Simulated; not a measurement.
Worked calculations on one periodic cell of amorphous alumina (Al24O36): Al24O36, 60 atoms, volume 602.3 Å³, made by a melt-quench on the CHGNet potential and relaxed with DFT. O atoms were pushed apart under 1.9 Å during the dynamics, to hinder bonds among them. It is a model cell: composition and starting density were chosen by hand, and all elements were melted together. Cycles of charging were run to anneal it. Calculation: PBE, scalar-relativistic without spin-orbit coupling (plane waves to 420 eV, PAW). Sampling: a 2×2×2 Γ-centred mesh; Fermi-Dirac width 0.02 eV; no spin polarisation. Its volume was held where the quench left it, its shape was held as a cube, and it stands at a mean pressure of 1.8 GPa with stress components up to 2.4 GPa; the relaxation ran on one k-point at (1/4, 1/4, 1/4). Its density went from a set 3.37 to 3.37 g/cm³. The cell is small and was quenched far faster than a real film, so it is one sample of the glass.

Question: Count formal charges (Al +3, O -2). What does the count lead one to expect at the Fermi level, and what does the calculation give?

Answer: 24 × (+3) + 36 × (-2) = 0. The charges balance, so the anion-derived valence states can be full and a gap can open. On this mesh the highest filled and lowest empty level lie 3.73 eV apart, the PBE gap of this cell, with a localised state at one edge or both.

Four energies for an added electron at PBE on one k-point at (1/4, 1/4, 1/4) (charged cells in a uniform background, spin-polarised): neutral at the neutral geometry -33407.344 eV; charged at the neutral geometry -33396.573 eV; charged and relaxed -33396.712 eV; neutral at the charged geometry -33406.806 eV.

Question: Find the two relaxation energies and their sum, the reorganisation energy.

Answer: On charging: -33396.573 − (-33396.712) = 0.139 eV. On discharging: -33406.806 − (-33407.344) = 0.538 eV. The sum is 0.677 eV. The carrier's level spreads over 9 of the 60 atoms' worth, so it counts as partly localised, most on one Al atom with neighbours O 1.77 Å, O 1.77 Å, O 1.80 Å, O 1.84 Å (neutral geometry). The values are uncorrected: the image energy of a point charge in this cell, 2.84 × 14.40 / (2 × 8.4) = 2.4 eV before screening, is screened by electrons alone at the fixed geometry and by ions too after relaxing, and the carrier can be spread before it relaxes, so the term on charging can be off by up to that value times 1/ε∞, some tenths of an eV. The term on discharging compares two neutral cells, so the image energy touches it only through the relaxed geometry. PBE's self-interaction favours spread-out carriers, so a hybrid can localise more.

Four energies for a hole at PBE on one k-point at (1/4, 1/4, 1/4) (charged cells in a uniform background, spin-polarised): neutral at the neutral geometry -33407.344 eV; charged at the neutral geometry -33413.389 eV; charged and relaxed -33413.795 eV; neutral at the charged geometry -33406.247 eV.

Question: Find the two relaxation energies and their sum, the reorganisation energy.

Answer: On charging: -33413.389 − (-33413.795) = 0.406 eV. On discharging: -33406.247 − (-33407.344) = 1.097 eV. The sum is 1.503 eV. The carrier's level spreads over 4 of the 60 atoms' worth, so it counts as localised, most on one O atom with neighbours Al 1.78 Å, Al 1.82 Å, Al 1.93 Å (neutral geometry). The values are uncorrected: the image energy of a point charge in this cell, 2.84 × 14.40 / (2 × 8.4) = 2.4 eV before screening, is screened by electrons alone at the fixed geometry and by ions too after relaxing, and the carrier can be spread before it relaxes, so the term on charging can be off by up to that value times 1/ε∞, some tenths of an eV. The term on discharging again compares two neutral cells. PBE's self-interaction favours spread-out carriers, so a hybrid can localise more.
